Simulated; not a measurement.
Rutile FeF2 was calculated with PBEsol (plane waves, PAW).

Run with plane-wave cutoff 520 eV, 12×12×16 k mesh (along the axes of the cell as run), Fermi–Dirac smearing 0.05 eV, spin-polarised with parallel moments, scalar-relativistic PAW data made under PBE.

Shape and atoms are relaxed at each volume.

Pressure at four volumes; x = ln(V/11.727 Å³). One pressure is withheld.

| V (Å³/atom) | x | P (GPa) |
|---|---|---|
| 11.258 | -0.0408 | 4.73 |
| 11.727 | 0.0000 | 0.00 |
| 11.962 | 0.0198 | -1.97 |
| 12.196 | 0.0392 | ? |

**Question.** Pass a parabola P(x) through the three rows shown, estimate the bulk modulus and its pressure derivative near zero pressure, and predict the withheld pressure.

**Answer.** Slopes between the rows: (0.00 − (4.73))/(0.0000 − (-0.0408)) = -115.93 and (-1.97 − (0.00))/(0.0198 − (0.0000)) = -99.49 GPa. Their difference over the span 0.0606 is c = 16.44/0.0606 = 271.3 GPa, so P(x) = 4.73 + (-115.93)(x − (-0.0408)) + 271.3 (x − (-0.0408))(x − (0.0000)). At the middle row B = −dP/dx = −[-115.93 + 271.3 × 0.0408] = 104.9 GPa, and B′ = dB/dP = 2c/B = 5.2. At x = 0.0392 the parabola gives -3.69 GPa; the run gives -3.68 GPa. The Birch–Murnaghan fit to the energies at all volumes has B0 = 104 GPa and B′ = 5.3.

Note: the magnetic order was assumed, not searched for or taken from measurement; the relaxation could not lower the start's symmetry, so the cell can be a saddle point above a distorted one; this level leaves the solid without a gap, although one is measured.

The program is an electronic-structure code.
